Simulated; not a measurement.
# SiC: response to strain

Take SiC in the zinc blende structure (space group F-43m, No. 216; a = 4.380 Å) as the base. Axes: x, y, z lie along the cube axes.

Strains are applied to the cell and any free atomic positions relax; under biaxial strain the out-of-plane vector relaxes too.

Levels (PAW): PBE (420 eV, without spin-orbit coupling); r2SCAN (500 eV, no spin-orbit coupling).

The base cell above is that of PBE; each level relaxes its own structures.

```json
[
 {"case": "biaxial strain +0.61 %, plane normal [001], relaxed out of plane", "shift of the gap caused by the change, PBE": "-0.10 eV", "shift of the gap caused by the change, r2SCAN": "-0.10 eV"},
 {"case": "isotropic strain −4.37 %", "shift of the gap caused by the change, PBE": "-0.13 eV", "shift of the gap caused by the change, r2SCAN": "-0.10 eV"},
 {"case": "isotropic strain −1.24 %", "shift of the gap caused by the change, PBE": "-0.03 eV", "shift of the gap caused by the change, r2SCAN": "-0.03 eV"},
 {"case": "isotropic strain +5.41 %", "shift of the gap caused by the change, PBE": "+0.12 eV", "shift of the gap caused by the change, r2SCAN": "+0.08 eV"},
 {"case": "strain tensor (xx, yy, zz, yz, xz, xy) = (−1.19, −0.49, −2.05, −0.39, +0.02, +0.63) %", "shift of the gap caused by the change, PBE": "-0.20 eV", "shift of the gap caused by the change, r2SCAN": "-0.19 eV"}
]
```

The two levels differ by at most about 0.04 eV. Near ties aside, they put the cases in the same order.

Whether these cells are dynamically stable was not tested.
